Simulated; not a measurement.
Terminations of the (110) surface of bcc Nb, measured from the surface 'clean 1x1'. Atoms come from or go to: Ag: fcc Ag, Al: fcc Al, Au: fcc Au, Cr: bcc Cr, antiferromagnetic, Cu: fcc Cu, Ga: alpha gallium, Hf: hcp Hf, Li: bcc Li, Nb: bcc Nb, Os: hcp Os, Pd: fcc Pd, Se: trigonal Se. ΔE is the energy of forming the row's surface from that one (negative: more stable at these reservoirs); the vacuum level's shift is aligned on the shared bottom. No zero-point or thermal terms. These are constructed structures in small cells; real faces may alloy, dewet or reconstruct in larger ones, and not all known structures of the face are among them. Slabs of six metal planes plus any added layer, Fermi-Dirac smearing of 0.1 eV. Bottom of the slabs: a bare face, its two planes held. Relaxed from the named starts with such symmetry as they have, on meshes of like density; energies extrapolated to zero smearing; no spin-orbit coupling, no U. Spin-polarised runs, if any, are marked in brackets, and their order is one that fits the cell; the others ran without spin. A dash marks a value that is undefined for that row (no clear gap, or no work function of a gapped slab) or was not read reliably on its mesh.

All values below come from PBE (plane waves to 420 eV, PAW).

```
surface                                                                                                 atoms added per 1x1  ΔE per 1x1 (eV)  shift of the vacuum level (eV)  work function (eV)
------------------------------------------------------------------------------------------------------  -------------------  ---------------  ------------------------------  ------------------
a pseudomorphic layer of Hf in the host's stacking                                                                    +1 Hf             0.09                           -0.06                4.44
a pseudomorphic layer of Cu in the host's stacking                                                                    +1 Cu            -0.13                           -0.61                3.88
a layer of Os in place of the second plane                                                                     -1 Nb, +1 Os              [?]                           -0.13                4.37
a pseudomorphic layer of Al in the host's stacking                                                                    +1 Al            -0.67                           -0.22                4.28
a cell of two sites (a+b, b-a) surface alloy, Pd on one Nb site of the top plane                           -0.5 Nb, +0.5 Pd              [?]                           -0.43                4.05
p(2x2) layer of Se, one a cell, on the site that continues the host's stacking                                     +0.25 Se            -0.79                            0.33                4.82
a layer of Cr in place of the second plane (top Nb 0.5 Å inwards) [spin start, no moment left]                 +1 Cr, -1 Nb             0.37                           -0.05                4.44
a cell of two sites (a+b, b-a) layer of Li, one a cell, on the site that continues the host's stacking              +0.5 Li            -0.22                           -2.23                2.26
a pseudomorphic layer of Ga in the host's stacking                                                                    +1 Ga              [?]                            0.01                4.50
a pseudomorphic layer of Ag in the host's stacking                                                                    +1 Ag            -0.40                           -0.44                4.06
a cell of two sites (a+b, b-a) surface alloy, Ga on one Nb site of the top plane                           +0.5 Ga, -0.5 Nb              [?]                           -0.23                4.25
a cell of two sites (a+b, b-a) surface alloy, Au on one Nb site of the top plane                           +0.5 Au, -0.5 Nb            -0.40                           -0.25                4.24
```

Task: What belongs in the gaps?

Result: 
- a layer of Os in place of the second plane, ΔE per 1x1 (eV): 0.10
- a cell of two sites (a+b, b-a) surface alloy, Pd on one Nb site of the top plane, ΔE per 1x1 (eV): -0.49
- a pseudomorphic layer of Ga in the host's stacking, ΔE per 1x1 (eV): -0.80
- a cell of two sites (a+b, b-a) surface alloy, Ga on one Nb site of the top plane, ΔE per 1x1 (eV): -0.54
